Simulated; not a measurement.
How far PBE and r2SCAN part for KBr, Br vacancy

The parent structure is a 16-atom supercell of KBr in the rock salt structure (space group Fm-3m, No. 225; a = 6.705 Å) at its relaxed geometry.

(Cell as relaxed with PBE.)

Levels (PAW): PBE (420 eV, no spin-orbit coupling); r2SCAN (500 eV, no spin-orbit coupling).

Each level relaxes its own structure.

One thing is altered: one Br atom is removed, atoms relaxed at fixed cell, starting from a slightly rattled geometry.

| quantity | PBE | r2SCAN |
|---|---|---|
| pressure | 0.1 GPa | ___ |
| largest displacement of a host atom from its site in the perfect cell | 0.04 Å | ___ |

Problem. Predict the r2SCAN column.

Solution. 
- pressure, r2SCAN: 0.1 GPa
- largest displacement of a host atom from its site in the perfect cell, r2SCAN: 0.01 Å

The two agree on the pressure. Neither level is exact; r2SCAN is the comparison here, not a measurement.

The magnetic state is the one reached from the starting moments; the real material's order can differ, and small cells can't hold many antiferromagnetic ones. In so small a cell the defect repeats every few ångströms: this is an ordered compound, not a dilute defect. A case with no gap was solved on a k-mesh chosen for an insulator, which is coarse for it. Seeded moments were not kept for Br vacancy.
